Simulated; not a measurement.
Ni on the 1x1 (100) surface of rock-salt TiC (cut with top plane C + Ti), one in a 2x2 cell, energies for each (37.6 Å²). Energies are against an atom of fcc Ni, ferromagnetic, without zero-point or thermal terms; each row is named by its start.

Host crystal: rock-salt TiC, a metal or without a clear band gap (PBE).

Method: PBE (plane waves to 420 eV, PAW).

Model: 33-atom slab, 6.6 Å thick at the start under the adsorbate (thin: gaps and levels are the slab's own), 5x5x1 mesh, Fermi-Dirac 0.1 eV, dipole correction, 16 atoms held, the rest relaxed; each run with such symmetry as its start has; spin-polarised, no spin-orbit, no U, no dispersion correction.

A negative adsorption energy means that the adsorbate is more stable on the surface than in its reference. Starts that drift may end in the same place. Heights count from the host atoms within 0.3 Å of the top one.

| starting site | E_ads (eV) | height (Å) | nearest host atom (Å) | bonded to | Δ work function (eV) | lateral drift (Å) | moment (μB) |
|---|---|---|---|---|---|---|---|
| top C | 1.43 | 1.76 | C 1.76 | C + 4 Ti | -1.03 | 0.0 | 0.0 |
| top Ti | 3.38 | 1.91 | Ti 2.10 | Ti | -0.81 | 0.0 | 0.0 |
| hollow C-C-Ti-Ti | 1.44 | 1.49 | C 2.02 | 2 C + 2 Ti | -0.79 | 0.0 | 0.0 |
| bridge C-Ti (span 2.2 Å) | 1.43 | 1.76 | C 1.76 | C + 4 Ti | -1.03 | 1.1 | 0.0 |
